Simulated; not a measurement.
Consider SnS in the GeS type structure (space group Pnma, No. 62; a = 11.1836 Å, b = 3.9570 Å, c = 4.4415 Å; layered, stacked along the Cartesian x axis).

Computed with r2SCAN+rVV10, without spin-orbit coupling.

Before the change:

- Band gap: 1.02 eV

Modification: the layers are restacked (one layer a cell, next layer shifted by [1/2, 1/2], start Imm2; a/√3 is a third of the long diagonal of a hexagonal layer's cell, and shifts in brackets are in units of the in-plane vectors) and relaxed.

Starting cell:

```xyz
4
Lattice="-3.9570 0.0000 0.0000 0.0000 -4.4415 0.0000 1.9785 2.2207 5.5918" Properties=species:S:1:pos:R:3 pbc="T T T"
Sn    -2.9678    -3.8717     0.0000
S     -0.9893    -2.1541     0.3501
S     -2.9678     0.0667     2.5874
Sn    -0.9893    -1.6510     2.9375
```

Task: Estimate the effect on the band gap and energy relative to the base.

Result: The band gap falls by 0.84 eV (1.02 eV → 0.18 eV); the energy goes up by 76 meV/atom.

Stability against distortions was not tested. A zero or small gap of SnS can be the functional's error rather than a property of the material.
